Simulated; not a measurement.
# Bader charge of Te (e) in related cells

Cell A: MgTe (wurtzite, P6₃mc), 4 atoms in the cell, k-point mesh 12×12×6 on the run's own vectors. Conventional cell: a = b = 4.5408 Å, c = 7.3876 Å, α = β = 90.00°, γ = 120.00°.

Cell B: Te (P3₁21), 3 atoms in the cell, k-point mesh 12×12×6 on the run's own vectors. Conventional cell: a = 4.317 Å, b = 4.317 Å, c = 5.967 Å, α = 90.00°, β = 90.00°, γ = 120.00°.

Computed with an electronic-structure code (plane waves, PAW), its PAW set soft_1, cutoff 420 eV. The structures are at rest with PBE+D3(BJ); other levels are single points on them. Neutral cells; Fermi-Dirac smearing of at most 0.05 eV in the solids, energies taken to zero width. The lattices are those relaxed with PBE+D3(BJ), so at other levels the solids can be strained. The runs are scalar-relativistic, without spin-orbit coupling. A dispersion term ran beside these levels; it doesn't touch the electrons. Electrons of density maxima off the nuclei are shared among the atoms. Mean over the atoms, with the range where they differ; positive means electrons lost.

```
cell    PBE
----  -----
A     -1.54
B      0.00
```

With PBE the value of B exceeds that of A by 1.54 e.

The program is a quantum-chemistry and plane-wave code.
